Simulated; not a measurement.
# bcc Mo (0 0 1) on tetragonal HfO2 (0 0 1), one O vacancy in the substrate at each interface (film strained to the substrate, started from cuts of the bulks and a machine-learned relaxation; slabs Hf20O46 and Mo30, which can lie off the formulas)

A periodic stack without vacuum, bcc Mo (0 0 1) on tetragonal HfO2 (0 0 1), one O vacancy in the substrate at each interface (film strained to the substrate, started from cuts of the bulks and a machine-learned relaxation; slabs Hf20O46 and Mo30, which can lie off the formulas): substrate slab Hf20O46, film Mo30, surface cells [[0, 2], [-2, 0]] and [[-2, 1], [-1, -2]], film strained by +2.0 and +2.0 %, outermost planes O/O and Mo/Mo as cut, which need not be the usual terminations and can put a slab off its formula.

The start was prepared with a machine-learned potential, and the result is one local minimum, with the in-plane cell held and forces under 0.04 eV/Å; the film can end far from its bulk form.

Method: PBE (plane waves to 420 eV, PAW). No spin–orbit coupling; the runs are not spin-polarised; PBE gaps are too small against experiment. Its k-point mesh 4×4×1, Fermi–Dirac width 0.05 eV.

- interface area = 52.0 Å²
- period = 24.40 Å
- heights between the nearest atoms of the two slabs at the two interfaces = 0.52 and 0.68 Å
- Hf–Mo contacts across the interfaces within 1.22 times the sum of covalent radii = 22, mean 3.60 Å
- Mo–O contacts across the interfaces within 1.22 times the sum of covalent radii = 22, mean 2.14 Å

```xyz
96
Lattice="7.2084 0.0003 -0.0789 0.0003 7.2085 0.0715 1.5243 -0.6484 24.3753" Properties=species:S:1:pos:R:3 pbc="T T T"
Hf     1.4079     1.9091     2.3757
Hf     4.8979     1.9086     1.9111
Hf     1.6910     5.6448     2.1522
Hf     5.3385     5.3667     2.3014
Hf     6.8099     3.7315     4.9952
Hf     3.3662     3.5993     4.6581
Hf     6.9115     0.0470     4.5925
Hf     3.2494     0.1011     4.9504
O      6.9564     2.0644     1.2062
O      2.9206     1.8365     0.9361
O      7.0760     5.3253     1.1311
O      3.5850     6.1083     1.4360
O      7.4723     2.0354     4.0571
O      3.4079     1.7581     3.6229
O      7.0090     5.3895     3.7475
O      3.7342     5.5739     4.0231
O      4.8120     3.8158     0.9300
O      1.5278    -0.3139     0.3625
O      5.0974     0.6983     0.1737
O      2.0444     3.7760     2.8335
O      5.2753     3.5150     3.4020
O      1.5677     0.0257     3.2973
O      5.6597     0.2100     2.8694
Hf     1.5474     1.7895     7.6548
Hf     5.0540     1.8706     7.3266
Hf     1.4844     5.4775     7.3484
Hf     5.1604     5.3816     7.6628
Hf     6.9372     3.6903    10.3065
Hf     3.4384     3.5507     9.9854
Hf     7.0787    -0.0655     9.8836
Hf     3.3614     0.0288    10.3279
O      7.0180     2.3797     6.6989
O      3.1837     1.9387     6.3257
O      6.7908     5.5483     6.3531
O      3.4499     6.0076     6.7470
O      7.3946     1.9569     9.3287
O      3.4745     1.6772     9.0095
O      7.0844     5.2787     8.9677
O      3.7585     5.5310     9.3948
O      1.6425     4.1943     5.6002
O      4.9515     3.7780     6.0218
O      1.3930     0.1347     5.9499
O      5.2120     0.6049     5.5541
O      2.0666     3.7341     8.2967
O      5.2165     3.5237     8.6336
O      1.6030    -0.0790     8.5802
O      5.6539     0.1302     8.2257
Hf     1.6328     1.9894    12.5975
Hf     5.0480     2.4827    12.9012
Hf     1.6166     5.5656    13.1163
Hf     5.4320     5.9989    12.7565
O      6.9020     2.3529    12.0740
O      3.5066     1.9610    11.6820
O      7.1712     5.5667    11.6171
O      3.3997     6.0132    12.1927
O      3.5878     2.1685    14.7138
O      7.0346     5.7699    14.0992
O      2.6738     5.6112    15.1769
O      1.7231     3.7504    11.1183
O      5.0981     3.9371    11.2396
O      1.5040     0.3820    11.1730
O      5.3413     0.1057    10.9702
O      1.5433     3.6071    13.8645
O      4.8448     4.2737    13.8295
O      1.7972     0.3719    13.7965
O      5.3831     0.6064    13.7360
Mo     6.4095     3.6153    17.2651
Mo     7.8741     0.7846    17.2190
Mo     3.5455     2.1925    17.4791
Mo     4.9839     6.5220    17.4159
Mo     2.1114     5.1139    17.3163
Mo     5.3656     1.2356    15.7625
Mo     6.9992     5.8524    16.0126
Mo     2.7274     0.3707    15.6471
Mo     4.2378     4.0690    15.8074
Mo     1.6705     2.9898    15.8568
Mo     6.4573     3.6182    20.3947
Mo     7.9004     0.7411    20.3775
Mo     3.5791     2.1858    20.4518
Mo     5.0043    -0.7279    20.4734
Mo     2.1159     5.0524    20.4846
Mo     5.7424     1.4442    18.9111
Mo     7.1634     5.7868    18.9905
Mo     2.8078    -0.0094    18.9181
Mo     4.2859     4.3560    18.9577
Mo     8.5807     2.9468    18.8665
Mo     6.4564     3.5906    23.4080
Mo     8.1898     0.8965    23.5075
Mo     3.7352     1.9008    23.4828
Mo     4.8926    -0.7008    23.8816
Mo     1.9810     5.0572    23.5717
Mo     5.7669     1.4542    22.0004
Mo     7.1966     5.7485    22.0566
Mo     2.8545     0.0239    22.0017
Mo     4.2716     4.2991    22.1179
Mo     8.6301     2.8761    21.9799
```
